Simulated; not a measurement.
Start of a relaxation of Ge/AlAs (001) superlattice on AlAs, mixed-anion interfaces in a 1x2 pattern:

```xyz
48
Lattice="4.0512 0.0000 0.0000 0.0000 8.1024 0.0000 0.0000 0.0000 34.5159" Properties=species:S:1:pos:R:3 pbc="T T T"
As     2.0256     0.0000    34.5159
Ge     2.0256     4.0512     0.0000
Ge     2.0256     2.0256     1.4445
Ge     2.0256     6.0768     1.4445
Ge     0.0000     2.0256     2.8891
Ge     0.0000     6.0768     2.8891
Ge     0.0000     0.0000     4.3336
Ge     0.0000     4.0512     4.3336
Ge     2.0256     0.0000     5.7781
Ge     2.0256     4.0512     5.7781
Ge     2.0256     2.0256     7.2227
Ge     2.0256     6.0768     7.2227
Ge     0.0000     2.0256     8.6672
Ge     0.0000     6.0768     8.6672
Ge     0.0000     0.0000    10.1117
Ge     0.0000     4.0512    10.1117
Ge     2.0256     0.0000    11.5563
Ge     2.0256     4.0512    11.5563
Ge     2.0256     2.0256    13.0008
Ge     2.0256     6.0768    13.0008
Ge     0.0000     2.0256    14.4453
Ge     0.0000     6.0768    14.4453
Ge     0.0000     0.0000    15.8899
Ge     0.0000     4.0512    15.8899
As     2.0256     0.0000    17.3344
Ge     2.0256     4.0512    17.3344
Al     2.0256     2.0256    18.7662
Al     2.0256     6.0768    18.7662
As     0.0000     2.0256    20.1980
As     0.0000     6.0768    20.1980
Al     0.0000     0.0000    21.6298
Al     0.0000     4.0512    21.6298
As     2.0256     0.0000    23.0616
As     2.0256     4.0512    23.0616
Al     2.0256     2.0256    24.4933
Al     2.0256     6.0768    24.4933
As     0.0000     2.0256    25.9251
As     0.0000     6.0768    25.9251
Al     0.0000     0.0000    27.3569
Al     0.0000     4.0512    27.3569
As     2.0256     0.0000    28.7887
As     2.0256     4.0512    28.7887
Al     2.0256     2.0256    30.2205
Al     2.0256     6.0768    30.2205
As     0.0000     2.0256    31.6523
As     0.0000     6.0768    31.6523
Al     0.0000     0.0000    33.0841
Al     0.0000     4.0512    33.0841
```

Method: PBE (plane waves to 420 eV, PAW). Scalar-relativistic, without spin–orbit coupling. Its k-point mesh 8×4×1, Fermi–Dirac width 0.01 eV.

Held fixed: cell quantities a, b, angles; free forces relaxed under 0.025 eV/Å.

What does it relax into, and how much energy is released?

The energy falls by 0.116 eV, and the end has space group Pmm2, which the start had and the run cannot lower.

```xyz
48
Lattice="4.0512 0.0000 0.0000 0.0000 8.1024 0.0000 0.0000 0.0000 34.5664" Properties=species:S:1:pos:R:3 pbc="T T T"
As     2.0256     0.0000    34.5941
Ge     2.0256     4.0512    -0.0525
Ge     2.0256     2.0797     1.4629
Ge     2.0256     6.0227     1.4629
Ge     0.0000     1.9937     2.9060
Ge     0.0000     6.1088     2.9060
Ge     0.0000     0.0000     4.3789
Ge     0.0000     4.0512     4.3163
Ge     2.0256     0.0000     5.8180
Ge     2.0256     4.0512     5.7720
Ge     2.0256     2.0389     7.2388
Ge     2.0256     6.0635     7.2388
Ge     0.0000     2.0382     8.6843
Ge     0.0000     6.0642     8.6843
Ge     0.0000     0.0000    10.1109
Ge     0.0000     4.0512    10.1475
Ge     2.0256     0.0000    11.5521
Ge     2.0256     4.0512    11.5949
Ge     2.0256     2.0038    13.0198
Ge     2.0256     6.0987    13.0198
Ge     0.0000     2.0667    14.4609
Ge     0.0000     6.0357    14.4609
Ge     0.0000     0.0000    15.8606
Ge     0.0000     4.0512    15.9420
As     2.0256     0.0000    17.3805
Ge     2.0256     4.0512    17.3525
Al     2.0256     2.0580    18.7939
Al     2.0256     6.0445    18.7939
As     0.0000     1.9978    20.2315
As     0.0000     6.1047    20.2315
Al     0.0000     0.0000    21.6894
Al     0.0000     4.0512    21.6368
As     2.0256     0.0000    23.1178
As     2.0256     4.0512    23.0762
Al     2.0256     2.0370    24.5271
Al     2.0256     6.0654    24.5271
As     0.0000     2.0374    25.9609
As     0.0000     6.0651    25.9609
Al     0.0000     0.0000    27.3738
Al     0.0000     4.0512    27.4074
As     2.0256     0.0000    28.8035
As     2.0256     4.0512    28.8465
Al     2.0256     2.0059    30.2550
Al     2.0256     6.0965    30.2550
As     0.0000     2.0195    31.6916
As     0.0000     6.0829    31.6916
Al     0.0000     0.0000    33.1179
Al     0.0000     4.0512    33.1291
```
